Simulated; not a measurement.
Base system: PtGe (space group Pnma, No. 62; a = 5.819 Å, b = 3.757 Å, c = 6.175 Å). Axes: x, y, z lie along a, b, c of the conventional cell.

Calculations: PBE (PAW, no SOC).

Strains are applied to the cell and any free atomic positions relax.

One change was made to it. Results:

```tsv
quantity	base	after
energy relative to the base (free energy F)	0 meV/atom	+0.3 meV/atom
pressure (mean of the normal stresses, compression positive)	0.0 GPa	0.0 GPa
```

**Question.** Which change produced these results?
(A) tensor shear ε_yz = −2.11 %
(B) tensor shear ε_xy = −0.53 %
(C) isotropic strain −1.07 %

**Answer.** B, tensor shear ε_xy = −0.53 %. For comparison, the energy relative to the base in the other runs: tensor shear ε_yz = −2.11 % gives +6.3 meV/atom; isotropic strain −1.07 % gives +8.1 meV/atom.

Without a gap, meshes like the base's 8×12×8 leave anisotropic stresses uncertain by several tenths of a GPa, and small strain energies with them. No phonon test of stability was made. All final runs are without spin polarisation.
